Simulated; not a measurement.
Reference: SiC (F-43m), PBE with spin-orbit coupling, rigid bands (plane waves, PAW); axes and stresses refer to this cell.

```xyz
2
Lattice="0.0000 2.1784 2.1784 2.1784 0.0000 2.1784 2.1784 2.1784 0.0000" Properties=species:S:1:pos:R:3 pbc="T T T"
Si     0.0000     0.0000     0.0000
C      1.0892     1.0892     1.0892
```

- band gap = 1.36 eV
- Seebeck coefficient, n-type 1e19 cm⁻³ = -250 μV/K
- electron conductivity mass = 0.30 mₑ

Task: After one change the values are band gap 0.27 eV; Seebeck coefficient, n-type 1e19 cm⁻³ -182 μV/K; electron conductivity mass 0.33 mₑ. What was changed between the two runs?
A) hydrostatic pressure of 5 GPa (compression positive)
B) biaxial stress in (001) of 10 GPa (compression positive)
C) uniaxial stress along [110] of -35 GPa (compression positive)
D) hydrostatic pressure of 20 GPa (compression positive)

Result: C, uniaxial stress along [110] of -35 GPa (compression positive)

Masses are for dilute carriers at 300 K, harmonic means over directions unless an axis is named. Seebeck coefficients are for the stated density at 300 K, with one relaxation time for all states and whether or not that doping can be reached. Stresses and pressures are the targets of the relaxation.  The structure type is held under load, also where the real crystal would transform.
